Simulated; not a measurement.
Subject: the formation energy of ReB2 (P6₃/mmc) from the elements. Reaction: 2 B (R-3m) + Re (hcp) → ReB2 (P6₃/mmc). A negative value means that the right-hand side lies lower. The value is per atom of the solid.

ReB2 (P6₃/mmc), 6 atoms in the cell; spin state with PBE: run without spin, k-point mesh 18×18×6 on the run's own vectors.
```
ReB2
1.0
    2.91007     0.00000     0.00000
   -1.45503     2.52019     0.00000
    0.00000     0.00000     7.49632
Re B
2 4
Cartesian
  1.45503   0.84006   5.62224
  0.00000   1.68013   1.87408
  1.45503   0.84006   3.39111
  0.00000   1.68013   4.10521
  0.00000   1.68013   7.13927
  1.45503   0.84006   0.35705
```

B (R-3m), 12 atoms in the cell, k-point mesh 8×8×8 on the run's own vectors. Conventional cell: a = b = 4.899 Å, c = 12.546 Å, α = β = 90.00°, γ = 120.00°.

Re (hcp, P6₃/mmc), 2 atoms in the cell; spin state with PBE: run without spin, k-point mesh 24×24×14 on the run's own vectors. Conventional cell: a = b = 2.776 Å, c = 4.481 Å, α = β = 90.00°, γ = 120.00°.

All numbers come from an electronic-structure code, plane waves with PAW, the program's default PAW set, cutoff 420 eV. The structures are at rest with PBE. Neutral cells; Fermi-Dirac smearing of at most 0.10 eV in the solids, energies taken to zero width. A dispersion term (D3(BJ), or D4 for r2SCAN) was computed beside these levels and is taken off wherever the name lacks it. No zero-point or thermal terms. No structure search was made; lower ones may exist. Spin-orbit coupling is left out.

Estimate the value that PBE returns for this input.

-0.43 eV/atom, for 2 B (R-3m) + Re (hcp) → ReB2 (P6₃/mmc).
